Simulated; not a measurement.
Start from Nb in the bcc (W type) structure (space group Im-3m, No. 229; a = 3.304 Å; relaxed with 0.1 eV smearing). Axes: x, y, z lie along the cube axes.

Method: r2SCAN, PAW, 500 eV (scalar-relativistic without spin-orbit coupling).

Strains are applied to the cell and any free atomic positions relax.

One change was made to it. Results:

```json
[
 {"quantity": "pressure (mean of the normal stresses, compression positive)", "base": "0.0 GPa", "after": "-2.5 GPa"},
 {"quantity": "shortest interatomic distance", "base": "2.862 Å", "after": "2.876 Å"},
 {"quantity": "energy relative to the base (free energy F)", "base": "0 meV/atom", "after": "+3.1 meV/atom"}
]
```

Problem. What was done to the base?
(A) uniaxial strain ε_zz = +3.00 %
(B) uniaxial strain ε_zz = +1.50 %
(C) uniaxial strain ε_zz = +2.50 %

Solution. B, uniaxial strain ε_zz = +1.50 %. For comparison, the energy relative to the base in the other runs: uniaxial strain ε_zz = +2.50 % gives +8.5 meV/atom; uniaxial strain ε_zz = +3.00 % gives +12 meV/atom.

Stability against distortions was not tested. The final runs are not spin-polarised.
